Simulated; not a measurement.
A self-consistent single point of SiO2 (C2/c, 12 atoms in the cell) with the unnamed code.

Method of the run: PBE0, default PAW files made with PBE (plane waves; the unnamed code).

```
SiO2
1.0
    4.48968    -2.45695     0.00000
    4.48968     2.45695     0.00000
   -3.38518     0.00000     8.11034
Si O
4 8
Direct
  0.04966   0.32572   0.81317
  0.95034   0.67428   0.18683
  0.67428   0.95034   0.68683
  0.32572   0.04966   0.31317
  0.42070   0.17090   0.80877
  0.57930   0.82910   0.19123
  0.82910   0.57930   0.69123
  0.17090   0.42070   0.30877
  0.04505   0.95495   0.25000
  0.95495   0.04505   0.75000
  0.00000   0.50000   0.00000
  0.50000   0.00000   0.50000
```

Reference input (self-consistent single point, DFT, HSE06, plane waves, default PAW files made with PBE): basis.ecutwfc = 420 eV; kpoints.mp_grid.grid = 3 3 2; hamiltonian.xc = hse06; hamiltonian.pseudopotentials = {kind: paw} (the program's default PAW files); scf.occupations.method = fermi_dirac; scf.occupations.width = 0.05 eV. This run's input differs from it in these lines:

Unnamed-code input:
```diff
@@ -23,3 +23,3 @@
 hamiltonian:
-  xc: hse06
+  xc: pbe0
   pseudopotentials: { kind: paw }
```

Log, with long lists cut:

```
   [... inner SCF lines left out ...]
SCF 1 stopped early in 3 iterations: F = -7096.347887 eV  dr2 = 6.53e-5
Functional: x = 0.75 pbe(κ = 0.804, μ = 0.2195149727645171) + 0.25 exact, c = pbe(β = 0.06672455060314922)
Exchange kernel: α = 0.2500, full range, Wigner–Seitz truncation, v(0) = 7516.6814 eV·Å³, q-mesh 3×3×2, nearest image of the exchange supercell L = 14.74 Å, …
SCF 2 stopped early in 6 iterations: F = -7099.074247 eV  dr2 = 9.72e-6
hybrid outer 1: dexx = +2.853e-2 eV, tail = 5.60e-5 eV
Exchange kernel: α = 0.2500, full range, Wigner–Seitz truncation, v(0) = 7516.6814 eV·Å³, q-mesh 3×3×2, nearest image of the exchange supercell L = 14.74 Å, …
SCF 3 converged in 5 iterations: F = -7099.074490 eV  dr2 = 4.48e-9
hybrid outer 2: dexx = +1.138e-6 eV, tail = 2.09e-8 eV, Δε = 1.77e-3 eV (about 4.13e-5 eV left of the loop's levels), ΔF = 4.63e-3 eV/Å (tail 3.87e-4)
hybrid SCF converged: 2 outer / 11 inner (+3 warm-up), last move |dexx| = 1.14e-6 eV, tail = 2.09e-8 eV
Stability not checked (fock_operator)
Free energy (F): -7099.074490 eV
Frozen-core exchange: fock
Internal energy: -7099.074490 eV  (E = F + TS)
E sigma→0 (E₀):  -7099.074490 eV
Fermi energy:    3.379501 eV
--- Forces (eV/Å), atoms counted from 1 ---
  atom   1  Si     0.00782945     0.02626912     0.00307748
  atom   2  Si    -0.00782945    -0.02626912    -0.00307748
  atom   3  Si    -0.00782945     0.02626912    -0.00307748
  atom   4  Si     0.00782945    -0.02626912     0.00307748
   [... lines left out ...]
  atom  12  O      0.00000000     0.00000000     0.00000000
--- Stress (GPa, compression-positive) ---
       -3.999365       0.000000      -0.040220
        0.000000      -3.986351       0.000000
       -0.040215       0.000000      -3.924171
  P = ⅓ Tr σ = -3.9700 GPa (-39.700 kbar)
  The stress holds the Pulay correction. Without it, at fixed plane waves, as pw.x and ABINIT print it: P = -4.3324 GPa
```

The run converged, with 14 iterations in all over 3 SCF loops. Against the reference run the pressure moves little (-3.89 to -3.97 GPa), the largest force hardly changes (0.323 to 0.330 eV/Å) and the gap on the mesh goes from 7.455 to 8.224 eV.

The starting cell comes from a database of computed structures (which also holds hypothetical and non-ambient phases and stackings), without a prior relaxation at this level. Its lattice was rescaled by a random factor within 2.5 % of one. With a pressure of about -4 GPa the cell is away from its equilibrium volume at this level. The unnamed code's pressure includes its estimate of the finite-basis (Pulay) stress.

Cost on one core of a shared machine: roughly 60 s.
